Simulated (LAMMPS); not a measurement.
Size series of Si (diamond structure), shape sphere: energies at 0 K of the shapes as cut and relaxed, without annealing.

Method: classical MD, pair style tersoff, file SiC_1994.tersoff, run in LAMMPS.

```
atoms  energy above bulk
-----  -----------------
87         0.900 eV/atom
175        0.672 eV/atom
1683       0.351 eV/atom
```
